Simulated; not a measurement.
Functionals compared on O on monolayer 1H MoS2, one in a 3x3 cell, started at the site 'bridge S-S (span 3.2 Å)', in the program (plane waves, PAW). The structure was relaxed with PBE; the other rows are single points on it, each with its references at the same level. Cutoff 420 eV (500 eV for r2SCAN). The points keep PBE's geometry, so the other functionals' own relaxation is left out.

Host crystal: monolayer 1H MoS2, with a band gap (PBE, scalar-relativistic without spin-orbit coupling).

Set-up: 28 atoms; mesh 2x2x1; 0.01 eV smearing; dipole correction on; 1 atoms held, the rest relaxed; held to the part of the start's symmetry that mesh and held atoms allow; spin-polarised, no spin-orbit, no U, no dispersion correction. The starting moment vanished. At the end it is bonded to S. In PBE it is, or lies within 0.03 eV of, the lowest of the starts that converged. These notes are the PBE run's. r2SCAN: The program's check for a lower electronic state was not made. Adsorption energies are against ½ O2(g). A negative adsorption energy means that the adsorbate is more stable on the surface than in its reference.

```
functional  adsorption energy (eV)  magnetic moment of the cell (μB)         rough cost of the single point
----------  ----------------------  --------------------------------  -------------------------------------
PBE                          -0.48                              0.00                                      –
RPBE                           ___                              0.00        around 2.4 core-minutes (rough)
r2SCAN                       -0.50                              0.00  about 5 core-minutes (a rough figure)
```

Problem. What belongs in the gaps?

Solution. 
- RPBE, adsorption energy (eV): -0.30

The program is a code for electronic structure.
